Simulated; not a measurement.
Consider a (110) superlattice of 7 layers of GaSb and 7 of CdSe (both in the zinc blende type), in-plane lattice that of GaSb; the cell holds Ga7Sb7Cd7Se7 (CdSe held in this type, which need not be the stable form); the substrate's cell, relaxed on its own mesh, departs from cubic by 0.3 %.

Values marked by level come from PBE (plane waves to 420 eV, PAW); r2SCAN (plane waves to 500 eV, PAW). Geometries and values that name no level are of the first. Scalar-relativistic, without spin–orbit coupling; with elements this heavy it can move edges by tenths of an eV. Its k-point mesh 7×5×1, Fermi–Dirac width 0.01 eV.

**Question.** Predict its period and gap.

**Answer.** The period is 30.71 Å, the in-plane lattice vector comes out as 4.400 Å and the strain of bulk CdSe held on this lattice, in plane and along the normal comes out as +0.42 and +0.08 %, then -0.24 %. The PBE gap of the superlattice over the mesh and listed points off it is under 0.05 eV, a closing that PBE's small gaps can cause. The r2SCAN gap of the superlattice over the mesh and listed points off it comes out as under 0.05 eV.
